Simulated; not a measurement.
Cells marked so need not be the phases stable at ambient conditions, and some may be hypothetical.

No gap correction and no spin-orbit coupling; mid-gap values are interpolated between computed energies.

A. LaVO$_{4}$ (I4_1/amd, not sure to be the ambient phase, 12 atoms a cell, 15.2 Å³ an atom), along the normal of (100)
B. Ta₂O₅ (I4/mmm, not sure to be the ambient phase, 7 atoms a cell, 19.3 Å³ an atom, -4 GPa at this level), along the normal of (100)
C. ScCuO2 (P6_3/mmc, not sure to be the ambient phase, 8 atoms a cell, 12.8 Å³ an atom), along the normal of (111)

Task: Put the candidates in order of mid-gap decay constant of the slowest evanescent state, highest first, for the program with r2SCAN.

Result: A (0.53 1/Å), C (0.31 1/Å), B (0.23 1/Å)
